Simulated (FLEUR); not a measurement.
Input and output of a self-consistent single point for Cs (Im-3m, 1 atom in the cell) (FLEUR).

Method of the run: FLEUR with PBEsol, all-electron FLAPW (FLEUR), scalar-relativistic valence.

```xyz
1
Lattice="-3.0347 3.0347 3.0347 3.0347 -3.0347 3.0347 3.0347 3.0347 -3.0347" Properties=species:S:1:pos:R:3 pbc="T T T"
Cs     0.0000     0.0000     0.0000
```

Reference input (self-consistent single point, DFT, PBEsol, all-electron FLAPW (FLEUR), scalar-relativistic valence): Kmax = 3.8 1/bohr; GmaxXC = 15.2 1/bohr; xcFunctional = PBEs; jspins = 1; l_soc = F; mode = hist; fermiSmearingEnergy = 0.00367493 Htr; mesh (inpgen div1-3) = 4 4 4; inpgen gamma flag = true; Gmax = 15.2 1/bohr; numbands = 0; maxIterBroyd = 40. This run's input differs from it in these lines:

```diff
@@ -14,3 +14,3 @@
 &exco xctyp='PBEs' /
-&kpt div1=4 div2=4 div3=4 gamma=t /
+&kpt div1=5 div2=5 div3=5 /
 &end /
@@ -34,3 +34,3 @@
    <cell>
-      <bzIntegration valenceElectrons="9.0" mode="hist" fermiSmearingEnergy="0.00367493">
+      <bzIntegration valenceElectrons="9.0" mode="hist" fermiSmearingEnergy="0.00183747">
          <kPointListSelection listName="default-1"/>
```

Output, abridged:

```
 Iteration:     1   Distance:       1.68556211 me/bohr^3
 Iteration:     2   Distance:       1.58749152 me/bohr^3
 Iteration:     3   Distance:       0.38685741 me/bohr^3
 Iteration:     4   Distance:       0.20376194 me/bohr^3
 Iteration:     5   Distance:       0.07720252 me/bohr^3
   [... 2 lines left out ...]
 Iteration:     8   Distance:       0.00245036 me/bohr^3
 Iteration:     9   Distance:       0.00016747 me/bohr^3
 Iteration:    10   Distance:       0.00014054 me/bohr^3
 Iteration:    11   Distance:       0.00000709 me/bohr^3
 Run finished successfully
 Stop message:
   Structural relaxation: Done

[file out, last iteration]
             iter=     12
[...]
          total density-effective poten   -1.3079407618E+04
          total charge density-energy d   -1.8954346039E+02
 Updated energy parameters for spin:           1
[...]
 fermi energy and band-weighting factors:

[...]
FERMIE:
          first approx. to ef    (T=0)  :   0.085086 htr   (energy of the highest occ. eigenvalue)
          number of occ. states  (T=0)  :         46
          first approx. to seigv (T=0)  :  -3.354571 htr
          sum of weights of occ. states :   4.632000
          sum of semicore charge        :   0.000000 e
FERHIS:  Fermi-Energy by histogram:
          bandgap                     :   0.010252 htr
   [... lines left out ...]
          charge neutrality (T=0)     :   0.264000    (zero if the highest occ. eigenvalue is "entirely" occupied)
     EF_NEWTON:  Adjust Fermi-Energy by Newton-Method.
 Direct bandgap for spin            1 :    5.0498946427416591E-002  Htr
   [... lines left out ...]
 ---->    (input%tkb*entropy) TS=              0.0004470663 htr
 ---->    free energy=                     -7787.1678052422 htr
      extrapolation for T->0
 ---->    total electron energy=           -7787.1675817090 htr
 ***** TOTAL FORCES ON ATOMS *****
 TOTAL FORCE FOR ATOM TYPE=  1  X=  0.000   Y=  0.000   Z=  0.000
                       FX_TOT= 0.000000 FY_TOT= 0.000000 FZ_TOT= 0.000000
 Structural relaxation: Done
```

The run converged in 11 iterations. FLEUR gives forces in its relaxation mode, with a further iteration, so its stop message speaks of a relaxation. Against the reference run the free energy goes down by 17.0 meV/atom.

The starting cell has typed, rounded lattice constants, without a prior relaxation at this level. Its lattice was rescaled by up to half a per cent. Values depend on the basis (sphere radii, cutoffs, local orbitals), which need not be converged. The log's line on a gap gives a spacing of levels on this mesh, which the program prints for metals too.

Cost on one core of a shared machine: roughly 30 s.
